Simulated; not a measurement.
```xyz
28
Lattice="4.0389 0.0000 0.0000 0.0000 5.7118 0.0000 0.0000 0.0000 29.2917" Properties=species:S:1:pos:R:3 pbc="T T T"
Ca     0.0000     0.0000     0.0296
S      0.0000     2.8559    -0.0095
Ca     2.0194     2.8559     2.0116
S      2.0194     0.0000     2.0296
Ca     0.0000     0.0000     4.0454
S      0.0000     2.8559     4.0384
Ca     2.0194     2.8559     6.0606
S      2.0194     0.0000     6.0606
Ca     0.0000     0.0000     8.0759
S      0.0000     2.8559     8.0828
Ca     2.0194     2.8559    10.1097
S      2.0194     0.0000    10.0917
Ca     0.0000     0.0000    12.0916
S      0.0000     2.8559    12.1308
Ca     2.0194     2.8559    14.1794
Se     2.0194     0.0000    14.2318
Ca     0.0000     0.0000    16.3901
Se     0.0000     2.8559    16.3654
Ca     2.0194     2.8559    18.5362
Se     2.0194     0.0000    18.5463
Ca     0.0000     0.0000    20.7065
Se     0.0000     2.8559    20.7065
Ca     2.0194     2.8559    22.8767
Se     2.0194     0.0000    22.8667
Ca     0.0000     0.0000    25.0228
Se     0.0000     2.8559    25.0475
Ca     2.0194     2.8559    27.2336
Se     2.0194     0.0000    27.1812
```

Values marked by level come from PBE (plane waves to 420 eV, PAW); HSE06 (plane waves to 420 eV, PAW). Geometries and values that name no level are of the first. Spin–orbit coupling is left out; PBE gaps are too small against experiment. Its k-point mesh 6×4×1, Fermi–Dirac width 0.01 eV. HSE06 ran on meshes of its own (5×4×5); its edges and gaps are taken over the mesh and over extra points off it, mostly where PBE has its edges.

Question: This cell holds two materials in layers. Name them, and give its gap and band alignment.

Answer: A (110) superlattice of 7 layers of CaS and 7 of CaSe (both in the rock salt type), in-plane lattice that of CaS; the cell holds Ca14S7Se7. Offsets are the edge of CaSe less that of CaS.
The strain of bulk CaSe held on this lattice, in plane and along the normal is -4.12 %, then +2.83 % and the PBE gap of the superlattice over the mesh and listed points off it is 1.80 eV. The valence offset, CaSe less CaS (PBE) comes out as +0.76 eV and the conduction offset, CaSe less CaS (PBE) is +0.10 eV. The alignment (PBE) is type II (staggered) and the valence offset, CaSe less CaS (HSE06 edges on the PBE line-up) is +0.85 eV. The conduction offset, CaSe less CaS (HSE06 edges on the PBE line-up) comes out as +0.04 eV.
